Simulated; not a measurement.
```xyz
36
Lattice="3.3949 0.0000 0.0000 -1.6974 2.9400 0.0000 0.0000 0.0000 50.1148" Properties=species:S:1:pos:R:3 pbc="T T T"
B      0.0000     0.0000     0.0026
As     0.0000     0.0000     2.1010
B      0.0000     3.9201     2.8008
As     0.0000     3.9201     4.8800
B      0.0000     1.9600     5.5748
As     0.0000     1.9600     7.6568
B      0.0000     0.0000     8.3519
As     0.0000     0.0000    10.4339
B      0.0000     3.9201    11.1290
As     0.0000     3.9201    13.2095
B      0.0000     1.9600    13.9063
As     0.0000     1.9600    16.0065
B      0.0000     3.9201    16.7075
As     0.0000     3.9201    18.8059
B      0.0000     1.9600    19.5057
As     0.0000     1.9600    21.5849
B      0.0000     0.0000    22.2798
As     0.0000     0.0000    24.3618
B      0.0000     3.9201    25.0569
As     0.0000     3.9201    27.1389
B      0.0000     1.9600    27.8339
As     0.0000     1.9600    29.9144
B      0.0000     0.0000    30.6112
As     0.0000     0.0000    32.7114
B      0.0000     1.9600    33.4125
As     0.0000     1.9600    35.5108
B      0.0000     0.0000    36.2106
As     0.0000     0.0000    38.2899
B      0.0000     3.9201    38.9847
As     0.0000     3.9201    41.0667
B      0.0000     1.9600    41.7618
As     0.0000     1.9600    43.8438
B      0.0000     0.0000    44.5389
As     0.0000     0.0000    46.6194
B      0.0000     3.9201    47.3161
As     0.0000     3.9201    49.4163
```

These are PBE (plane waves to 420 eV, PAW) values and carry that method's errors. Spin–orbit coupling is left out; PBE gaps are too small against experiment. Its k-point mesh 9×9×1, Fermi–Dirac width 0.01 eV.

Problem. Which polytype is this, and how does it compare with the cubic form?

Solution. BAs 18R (hcccch), stacking ACBACBCBACBABACBAC, hexagonality 33 %, space group R3m (a stacking that need not occur in nature); +2.2 meV/atom against 3C, layer spacing over a = 0.8201 (ideal 0.8165).
